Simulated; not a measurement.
A 81-atom cell of Pb interstitial in orthorhombic CsPbBr3, charge 0, off equilibrium (a step of a relaxation). These are PBE, PAW (plane waves to 420 eV) values and carry that method's errors. 1×2×1 shifted k-points, no spin polarisation. The relaxation began from the geometry relaxed at the charge before, with small random moves. Other starts of this defect can end lower.

```
81
Lattice="17.062 0.000 0.000 0.000 11.893 0.000 0.000 0.000 16.525" Properties=species:S:1:pos:R:3 pbc="T T T"
Cs     0.236     2.964     8.383
Cs     3.420     9.160     3.199
Cs     4.751     2.776     4.079
Cs     8.088     8.977    -0.025
Pb     0.004     0.078     4.062
Pb    -0.010     5.998     4.045
Pb     4.268     0.068    -0.104
Pb     4.271     5.960    -0.058
Br     0.059     8.982     4.522
Br     1.645     6.376     1.499
Br     1.607    11.682     1.442
Br     2.565     0.324     5.722
Br     2.747     5.753     5.639
Br     4.174     3.012     0.410
Br     4.349     9.061     8.035
Br     5.925     6.231     2.641
Br     6.051    11.466     2.414
Br     6.803     0.513     6.656
Br     6.975     4.836     6.391
Br     8.554     2.743     3.359
Cs     0.462     3.017    16.285
Cs     3.749     9.045    12.278
Cs     4.849     3.029    12.608
Cs     8.170     9.122     8.743
Pb    -0.005     0.009    12.420
Pb    -0.036     6.014    12.438
Pb     4.250     0.138     8.265
Pb     4.181     5.932     8.665
Br     0.093     8.962    13.028
Br     1.504     6.473     9.896
Br     1.707    11.514     9.938
Br     2.631     0.439    13.967
Br     2.610     5.618    14.010
Br     3.931     3.034     8.977
Br     4.372     8.961    16.017
Br     6.071     6.442    10.821
Br     6.022    11.599    10.733
Br     6.830     0.437    14.863
Br     6.854     5.625    14.894
Br     8.489     3.022    11.897
Cs     9.290     2.840     8.267
Cs    12.247     8.883     4.080
Cs    13.342     2.895     4.245
Cs    16.446     8.972     0.131
Pb     8.498    -0.131     4.185
Pb     8.748     5.676     4.051
Pb    12.777    -0.006     0.074
Pb    12.818     5.957     0.032
Br     8.319     8.602     5.052
Br    10.241     6.465     1.609
Br    10.303    11.224     1.818
Br    11.044     0.374     5.844
Br    11.157     5.437     5.739
Br    12.665     2.979     0.605
Br    12.899     8.924     7.738
Br    14.518     6.387     2.524
Br    14.493    11.453     2.524
Br    15.377     0.436     6.539
Br    15.437     5.612     6.603
Br    17.011     3.038     3.529
Cs     9.069     3.013    16.284
Cs    12.422     8.984    12.312
Cs    13.283     2.942    12.544
Cs    16.608     9.051     8.229
Pb     8.571     0.059    12.421
Pb     8.665     5.970    12.415
Pb    12.874    -0.005     8.236
Pb    12.886     5.948     8.268
Br     8.720     8.965    12.822
Br    10.296     6.303     9.886
Br    10.449    11.603    10.039
Br    11.020     0.455    14.141
Br    11.140     5.536    14.061
Br    12.957     2.979     8.784
Br    12.846     8.928    15.978
Br    14.497     6.349    10.778
Br    14.627    11.482    10.692
Br    15.245     0.407    14.871
Br    15.291     5.585    14.890
Br    16.969     3.012    12.037
Pb     5.321     7.180     5.815
```

Q: Which atoms (counted from 1) feel the largest forces, and how much energy is released by the end of this relaxation?

A: 
```csv
atom,Fx,Fy,Fz,size (eV/Å)
Pb28,0.26,0.21,-0.32,0.46
Pb81,-0.14,-0.11,0.33,0.38
Br30,-0.31,0.03,0.19,0.36
Pb46,-0.33,0.04,0.11,0.35
Br19,0.26,-0.10,-0.15,0.32
Br13,-0.25,-0.04,-0.08,0.26
```
Relaxation lowers the energy by 0.70 eV.
